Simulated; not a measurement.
C: energy against volume

C (diamond, Fd-3m, 5.641 Å³/atom at rest, cube axes along x, y and z) under an equal strain ε along all three axes. r2SCAN in a plane-wave DFT program (PAW, default set), 500 eV, 16×16×16 Γ-centred mesh, Fermi-Dirac smearing 0.05 eV; ions are relaxed within the symmetry of each cell.

Here V stands for volume and E for E less E0.

```csv
volume (Å³/atom),E less E0 (meV/atom),pressure (GPa)
5.309,30.14,30.51
5.391,16.73,22.20
5.474,7.34,14.36
5.557,1.81,6.97
5.641,0.00,0.01
5.726,1.76,-6.56
5.812,6.95,-12.73
5.899,15.43,-18.54
5.986,27.08,-23.99
6.164,?,?
```

Task: Fit E against V with the third-order Birch-Murnaghan form, a cubic in V^(-2/3), and predict the withheld value at V = 6.164.

Result: With u = V^(-2/3) - 0.316, the rows have u = 0.012593, 0.009252, 0.005956, 0.002742, -0.000430, -0.003561, -0.006650, -0.009699, -0.012675. Least squares gives E = 0.045 + 161.56·u + 178953·u² - 158991·u³. Residuals (row less fit): -0.001, -0.002, 0.018, -0.020, -0.009, 0.014, 0.019, -0.027, 0.009; standard error 0.021 (degrees of freedom: 5). Its minimum lies at u = -0.000451, so V0 = (0.315549)^(-3/2) = 5.642. There d²E/du² = 358300 and d³E/du³ = -953900, so B0 = (4/9) × 5.642^(-7/3) × 358300 × 0.160218 = 450 GPa (the last factor turns the table's units into GPa). At the withheld row, u = -0.018543, so E = 0.045 + 161.56 × (-0.018543) + 178953 × (-0.018543)² - 158991 × (-0.018543)³ = 59.595 meV/atom. The calculation gives 59.35 meV/atom, 0.245 meV/atom below the prediction (0.4 % of the range of E in the table). The row lies outside the fitted rows, so this is an extrapolation. From the scatter of the fitted rows alone, a prediction at this place has a standard error of 0.085 meV/atom, so the miss is 2.9 times that. Most of this miss comes from the rounding of the volumes to three decimals, not from a failure of the Birch-Murnaghan form: where the curve is steep, so small a shift in V changes E by more than the fit's scatter.

Other structures, which can take over under pressure, weren't tried. Rows are the converged runs of the series near zero and its far end; series whose fitted rows scatter by over a few per cent of the range, as at a crossing or softening among them, aren't shown in this form.
